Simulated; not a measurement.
Results of PBEsol (PAW) for Si (P6₃/mmc, No. 194, 4 atoms in the cell; start mp-165; another form than the element's usual one).

Numerical settings: plane-wave cutoff 520 eV, 12×12×6 k mesh (along the axes of the cell as run), Fermi–Dirac smearing 0.01 eV, scalar-relativistic PAW data made under PBE.

Cell (relaxed with PBEsol):

Space group P6₃/mmc (No. 194); a = b = 3.8247 Å, c = 6.3240 Å, α = β = 90.00°, γ = 120.00°

| atom | site | symmetry | x | y | z |
|---|---|---|---|---|---|
| Si | 4f | 3m. | 0.3333 | 0.6667 | 0.0630 |

Q: Estimate the band gap and smallest direct gap on the k points sampled that the calculation returns.

A: 
- band gap = 0.30 eV (indirect)
- smallest direct gap on the k points sampled = 0.97 eV

The computed numbers hold no vibrational or temperature effects.

It cost roughly 5 core-seconds of CPU time.

A start named mp-… is a Materials Project structure, which need not be a measured phase.
